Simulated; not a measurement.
Cost and result by functional for the adsorption energy of OH on the 1x1 (111) surface of fcc Pd, one in a 2x2 cell, started at the site 'hollow Pd-Pd-Pd over Pd at depth 2.3 Å', in the program (plane waves, PAW). Single points on the PBE structure, on one kind of machine; costs are rough ratios of the slab run's core time (references not counted) to the cheapest single point. r2SCAN's cost holds its higher cutoff (500 against 420 eV). Differences are taken against r2SCAN for comparison alone: no measured value is at hand, so the table doesn't rank accuracy.

Slab: 18 atoms, 6.8 Å thick at the start under the adsorbate (thin: gaps and levels are the slab's own); k 6x6x1, smearing 0.1 eV, dipole-corrected; 8 atoms held, the rest relaxed; no symmetry held; no spin, no spin-orbit, no U, no dispersion correction. At the end it is bonded to 2 Pd. In PBE it is, or lies within 0.03 eV of, the lowest of the starts that converged. These notes are the PBE run's. Adsorption energies are against H2O(g) − ½ H2(g). A negative adsorption energy means that the adsorbate is more stable on the surface than in its reference.

```json
[
 {"functional": "RPBE", "relative cost": "1", "adsorption energy (eV)": "0.87", "less r2SCAN (eV)": "0.46"},
 {"functional": "r2SCAN", "relative cost": "3", "adsorption energy (eV)": "0.41", "less r2SCAN (eV)": "0.00"},
 {"functional": "PBE (the relaxed run's value)", "relative cost": "–", "adsorption energy (eV)": "0.66", "less r2SCAN (eV)": "0.24"}
]
```

The values span 0.46 eV, while the single points' costs differ by a factor of roughly 3. Differences are of unrounded values.

The program is a first-principles code.
